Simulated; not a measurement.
A structure of (Zr,Si)O2 alloy cell Zr7O16Si (polar orthorhombic (Pca2_1) start) off equilibrium:

```xyz
24
Lattice="5.3008 0.0128 -0.0504 0.0250 10.1231 0.2656 -0.0482 0.1333 5.1527" Properties=species:S:1:pos:R:3 pbc="T T T"
Zr     2.8066     3.7820     1.3986
Zr     2.8204     8.6946     1.4053
Zr     5.0954     3.8282     3.9730
Si     5.0088     9.2257     4.5231
Zr     2.4885     1.3642     4.0445
Zr     2.4509     6.5438     3.8660
Zr     0.1742     1.3960     1.5099
Zr     0.1433     6.5202     1.3539
O      4.5910     4.7392     0.6488
O      4.6827     9.8093     0.8705
O      3.2754     4.7271     3.2705
O      3.5670     9.7636     3.6211
O      0.6663     0.2422     3.4605
O      0.6845     5.4492     3.2210
O      2.0024     0.4292     0.8291
O      1.9758     5.5389     0.6457
O      1.4169     2.6798     2.7607
O      1.4251     7.7609     2.5247
O      1.2452     2.7360     0.1839
O      1.0966     8.0233    -0.0563
O      3.8890     2.3333     0.1530
O      3.9791     7.6191    -0.0886
O      4.0633     2.3755     2.7234
O      3.9240     7.2594     2.4855
```

These are PBE (plane waves to 420 eV, PAW) values and carry that method's errors. Spin–orbit coupling is left out. Its k-point mesh 4×2×4, Fermi–Dirac width 0.01 eV.

Question: What forces act on the atoms (eV/Å, in the order given), and what is the pressure?

Answer: 
```csv
atom,Fx,Fy,Fz
Zr1,0.008,-0.011,0.034
Zr2,-0.168,-0.164,0.181
Zr3,-0.055,0.063,-0.021
Si4,-0.079,0.106,-0.203
Zr5,0.041,0.089,-0.014
Zr6,-0.096,-0.210,-0.237
Zr7,-0.075,0.157,0.045
Zr8,-0.063,-0.062,0.062
O9,-0.044,0.122,-0.009
O10,0.061,0.074,-0.067
O11,0.031,0.175,-0.023
O12,-0.057,0.200,0.173
O13,0.105,0.070,0.027
O14,-0.005,-0.065,-0.034
O15,-0.010,-0.245,-0.020
O16,0.005,-0.018,-0.132
O17,0.054,-0.106,-0.033
O18,0.208,0.035,-0.004
O19,-0.118,-0.025,0.034
O20,0.058,-0.185,0.129
O21,-0.006,-0.090,-0.010
O22,0.002,-0.022,0.147
O23,0.222,0.058,-0.034
O24,-0.021,0.053,0.009
```

Pressure: -3.73 GPa.
